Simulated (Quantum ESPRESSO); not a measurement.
Worked example: self-consistent single point of Mg14CdCo (P-6m2, 16 atoms in the cell) in Quantum ESPRESSO.

Method of the run: PBEsol, SSSP 1.1.2 efficiency (PBE) pseudopotentials (plane waves; Quantum ESPRESSO).

```yaml
crystal:
  lattice:
    - [6.28492, 0.00000, 0.00000]
    - [-3.14246, 5.44290, 0.00000]
    - [0.00000, 0.00000, 9.90917]
  atoms:
    - { symbol: Mg, position: [0.99644, 0.49822, 0.00000] }
    - { symbol: Mg, position: [0.50178, 0.00356, 0.00000] }
    - { symbol: Mg, position: [0.50178, 0.49822, 0.00000] }
    - { symbol: Mg, position: [0.00157, 0.50079, 0.50000] }
    - { symbol: Mg, position: [0.49922, 0.99843, 0.50000] }
    - { symbol: Mg, position: [0.49922, 0.50079, 0.50000] }
    - { symbol: Mg, position: [0.15981, 0.84019, 0.23955] }
    - { symbol: Mg, position: [0.68038, 0.84019, 0.76045] }
    - { symbol: Mg, position: [0.15981, 0.31962, 0.23955] }
    - { symbol: Mg, position: [0.15981, 0.84019, 0.76045] }
    - { symbol: Mg, position: [0.68038, 0.84019, 0.23955] }
    - { symbol: Mg, position: [0.15981, 0.31962, 0.76045] }
    - { symbol: Mg, position: [0.66667, 0.33333, 0.25212] }
    - { symbol: Mg, position: [0.66667, 0.33333, 0.74788] }
    - { symbol: Cd, position: [0.00000, 0.00000, 0.50000] }
    - { symbol: Co, position: [0.00000, 0.00000, 0.00000], spin: 3.0 }
```
(The spins are starting values, not results.)

Reference input (self-consistent single point, DFT, PBEsol, plane waves, SSSP 1.1.2 efficiency (PBE) pseudopotentials): ecutwfc = 50 Ry; ecutrho = 400 Ry; occupations = smearing; smearing = marzari-vanderbilt; degauss = 0.0099958 Ry; nspin = 2; input_dft = pbesol; K_POINTS = automatic 4 4 2 0 0 0; conv_thr = 1e-10 Ry; mixing_beta = 0.3. This run's input differs from it in these lines:

```diff
@@ -18,3 +18,3 @@
  smearing = 'marzari-vanderbilt',
- degauss = 0.0099958,
+ degauss = 0.0073499,
  nspin = 2,
@@ -49,3 +49,3 @@
 K_POINTS {automatic}
-4 4 2  0 0 0
+4 4 3  0 0 0
```

Log, with long lists cut:

```
     Self-consistent Calculation

     iteration #  1     ecut=    50.00 Ry     beta= 0.30

     total energy              =    -876.33086843 Ry
     estimated scf accuracy    <       6.18772154 Ry

     total magnetization       =     0.38 Bohr mag/cell
     absolute magnetization    =     1.24 Bohr mag/cell

     iteration #  2     ecut=    50.00 Ry     beta= 0.30

     total energy              =    -875.25925075 Ry
     estimated scf accuracy    <      72.03030874 Ry

     total magnetization       =    -0.07 Bohr mag/cell
     absolute magnetization    =     0.23 Bohr mag/cell

     iteration #  3     ecut=    50.00 Ry     beta= 0.30

   [... lines left out ...]
     atom   6 (R=0.193)  charge=  0.8382  magn=  0.0073
     atom   7 (R=0.193)  charge=  0.8561  magn=  0.0007
     atom   8 (R=0.193)  charge=  0.8561  magn=  0.0007
     atom   9 (R=0.193)  charge=  0.8561  magn=  0.0007
     atom  10 (R=0.193)  charge=  0.8561  magn=  0.0007
     atom  11 (R=0.193)  charge=  0.8561  magn=  0.0007
     atom  12 (R=0.193)  charge=  0.8561  magn=  0.0007
     atom  13 (R=0.193)  charge=  0.8844  magn=  0.0164
     atom  14 (R=0.193)  charge=  0.8844  magn=  0.0164
     atom  15 (R=0.204)  charge= 10.8375  magn=  0.0013
     atom  16 (R=0.193)  charge= 16.1280  magn=  1.4290
     End of self-consistent calculation

     the Fermi energy is     4.5659 ev

!    total energy              =    -878.53475704 Ry
     estimated scf accuracy    <          9.3E-11 Ry
     smearing contrib. (-TS)   =      -0.00000279 Ry
     internal energy E=F+TS    =    -878.53475425 Ry

     total magnetization       =     1.55 Bohr mag/cell
     absolute magnetization    =     2.00 Bohr mag/cell

     convergence has been achieved in  27 iterations

     Forces acting on atoms (cartesian axes, Ry/au):

     atom    1 type  1   force =    -0.00070207   -0.00040534    0.00000000
     atom    2 type  1   force =     0.00000000    0.00081068   -0.00000000
     atom    3 type  1   force =     0.00070207   -0.00040534    0.00000000
     atom    4 type  1   force =     0.00050798    0.00029328    0.00000000
   [... lines left out ...]

     Total force =     0.003243     Total SCF correction =     0.000005

          total   stress  (Ry/bohr**3)                   (kbar)     P=       -9.96
  -0.00007509  -0.00000000   0.00000000          -11.05       -0.00        0.00
  -0.00000000  -0.00007509   0.00000000           -0.00      -11.05        0.00
   0.00000000   0.00000000  -0.00005285            0.00        0.00       -7.77

   JOB DONE.
```

The run converged in 27 iterations. Against the reference run the free energy goes down by 4.2 meV/atom, the pressure moves little (-1.06 to -1.00 GPa), the largest force goes from 0.050 to 0.028 eV/Å and the net moment, carried mostly by the one Co atom, rises clearly (1.25 to 1.55 μB per cell), so it is not converged at the reference mesh and smearing. The full log also holds: “c_bands:  3 eigenvalues not converged”. The full log also holds: “c_bands:  4 eigenvalues not converged”.

The starting cell comes from a database of computed structures (which also holds hypothetical and non-ambient phases and stackings), without a prior relaxation at this level. With one magnetic atom in the cell only a parallel order is possible.

Cost on one core of a shared machine: roughly 10 min.
